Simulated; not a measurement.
Starting geometry of a relaxation of a model of amorphous Al28O45Lu2, as a machine-learned potential (CHGNet) left it. It is a model cell: composition and starting density were chosen by hand, and all elements were melted together.

```yaml
crystal:
  lattice:
    - [9.41409, 0.00000, 0.00000]
    - [0.00000, 9.41409, 0.00000]
    - [0.00000, 0.00000, 9.41409]
  atoms:
    - { symbol: Al, position: [0.69702, 0.66390, 0.97746] }
    - { symbol: Al, position: [0.36835, 0.41930, 0.78130] }
    - { symbol: Al, position: [0.79869, 0.10921, 0.95836] }
    - { symbol: Al, position: [0.77330, 0.37596, 0.77197] }
    - { symbol: Al, position: [0.52999, 0.14515, 0.25568] }
    - { symbol: Al, position: [0.19456, 0.05855, 0.15900] }
    - { symbol: Al, position: [0.50813, 0.27667, 0.00087] }
    - { symbol: Al, position: [0.21574, 0.70651, 0.67102] }
    - { symbol: Al, position: [0.83395, 0.56397, 0.32169] }
    - { symbol: Al, position: [0.06485, 0.42565, 0.62875] }
    - { symbol: Al, position: [0.26438, 0.21638, 0.39944] }
    - { symbol: Al, position: [0.50509, 0.49705, 0.22435] }
    - { symbol: Al, position: [0.16966, 0.54499, 0.37211] }
    - { symbol: Al, position: [0.98435, 0.89342, 0.81639] }
    - { symbol: Al, position: [0.87721, 0.40429, 0.08306] }
    - { symbol: Al, position: [0.58060, 0.15191, 0.70672] }
    - { symbol: Al, position: [0.86499, 0.65076, 0.64870] }
    - { symbol: Al, position: [0.52356, 0.67738, 0.67242] }
    - { symbol: Al, position: [0.27578, 0.98382, 0.87761] }
    - { symbol: Al, position: [0.06219, 0.73593, 0.11201] }
    - { symbol: Al, position: [0.92219, 0.17921, 0.29345] }
    - { symbol: Al, position: [0.76806, 0.91366, 0.19956] }
    - { symbol: Al, position: [0.57373, 0.39461, 0.50092] }
    - { symbol: Al, position: [0.38447, 0.97903, 0.59159] }
    - { symbol: Al, position: [0.07824, 0.24386, 0.86480] }
    - { symbol: Al, position: [0.38695, 0.69325, 0.96627] }
    - { symbol: Al, position: [0.56180, 0.93469, 0.93619] }
    - { symbol: Al, position: [0.21209, 0.46638, 0.08317] }
    - { symbol: O, position: [0.31183, 0.48848, 0.25318] }
    - { symbol: O, position: [0.38902, 0.79412, 0.60603] }
    - { symbol: O, position: [0.69125, 0.84482, 0.04730] }
    - { symbol: O, position: [0.35020, 0.10210, 0.24745] }
    - { symbol: O, position: [0.05712, 0.60074, 0.70906] }
    - { symbol: O, position: [0.47534, 0.49628, 0.62499] }
    - { symbol: O, position: [0.94834, 0.32325, 0.73520] }
    - { symbol: O, position: [0.79755, 0.57049, 0.11279] }
    - { symbol: O, position: [0.19255, 0.11427, 0.97846] }
    - { symbol: O, position: [0.90471, 0.53077, 0.50162] }
    - { symbol: O, position: [0.45427, 0.26831, 0.42347] }
    - { symbol: O, position: [0.69064, 0.29531, 0.61671] }
    - { symbol: O, position: [0.55660, 0.03949, 0.55888] }
    - { symbol: O, position: [0.16379, 0.38144, 0.46939] }
    - { symbol: O, position: [0.05459, 0.37426, 0.01593] }
    - { symbol: O, position: [0.55541, 0.32306, 0.17442] }
    - { symbol: O, position: [0.68658, 0.71500, 0.58902] }
    - { symbol: O, position: [0.37939, 0.88294, 0.99587] }
    - { symbol: O, position: [0.33198, 0.61185, 0.79894] }
    - { symbol: O, position: [0.86154, 0.35251, 0.26274] }
    - { symbol: O, position: [0.23475, 0.05252, 0.50716] }
    - { symbol: O, position: [0.68746, 0.03489, 0.81790] }
    - { symbol: O, position: [0.63904, 0.99960, 0.30454] }
    - { symbol: O, position: [0.40748, 0.05268, 0.76870] }
    - { symbol: O, position: [0.21558, 0.64997, 0.04061] }
    - { symbol: O, position: [0.63209, 0.51826, 0.36468] }
    - { symbol: O, position: [0.20621, 0.32943, 0.74287] }
    - { symbol: O, position: [0.77003, 0.56241, 0.81127] }
    - { symbol: O, position: [0.90301, 0.06082, 0.43612] }
    - { symbol: O, position: [0.56437, 0.09989, 0.04447] }
    - { symbol: O, position: [0.52579, 0.30178, 0.81566] }
    - { symbol: O, position: [0.84227, 0.78670, 0.32214] }
    - { symbol: O, position: [0.17535, 0.69933, 0.47764] }
    - { symbol: O, position: [0.55919, 0.74919, 0.84915] }
    - { symbol: O, position: [0.77209, 0.30143, 0.95539] }
    - { symbol: O, position: [0.92007, 0.84282, 0.64367] }
    - { symbol: O, position: [0.95585, 0.79064, 0.96897] }
    - { symbol: O, position: [0.86072, 0.07321, 0.13823] }
    - { symbol: O, position: [0.10883, 0.18273, 0.27419] }
    - { symbol: O, position: [0.34874, 0.38523, 0.98158] }
    - { symbol: O, position: [0.03931, 0.58536, 0.23781] }
    - { symbol: O, position: [0.52189, 0.60728, 0.07218] }
    - { symbol: O, position: [0.16948, 0.87417, 0.76893] }
    - { symbol: O, position: [0.96076, 0.07901, 0.85842] }
    - { symbol: O, position: [0.12099, 0.89090, 0.20908] }
    - { symbol: Lu, position: [0.06948, 0.90289, 0.43542] }
    - { symbol: Lu, position: [0.73446, 0.91907, 0.50403] }
```

Level of theory: PBE, scalar-relativistic without spin-orbit coupling (plane waves to 420 eV, PAW). Sampling: the zone centre alone; Fermi-Dirac width 0.02 eV; no spin polarisation. The cell may change its shape at fixed volume.

Bonds are counted up to Al-Al 2.66 Å, Al-O 2.24 Å, Al-Lu 3.39 Å, O-O 1.58 Å, O-Lu 2.78 Å, Lu-Lu 4.11 Å. Two cations that share two anions don't count as bonded, nor two that share one unless they lie closer than Al-Al 2.59 Å, Al-Lu 3.30 Å, Lu-Lu 4.00 Å.

### Question
What does the relaxation do?

### Answer
The energy falls by 6 meV/atom in 10 steps, and the largest force component goes from 0.39 to 0.011 eV/Å. The calculation finished and met its thresholds. Stress components of up to 2.9 GPa stay. Mean coordination at one set of cut-offs (metal atoms count anions alone where O, N, F or Cl are present): Al 4.46 to 4.46, O 3.04 to 3.04, Lu 6.00 to 6.00.

### Question
Which 6 atoms move most, and how (Å, apart from the cell's own change and a common shift)?

### Answer

```
atom     dx     dy     dz
----  -----  -----  -----
O58   -0.22  -0.05   0.04
O69    0.17  -0.06  -0.14
Al7   -0.19  -0.03   0.05
Al9   -0.14  -0.03   0.05
O68   -0.13  -0.02   0.04
O59   -0.04   0.06   0.11
```
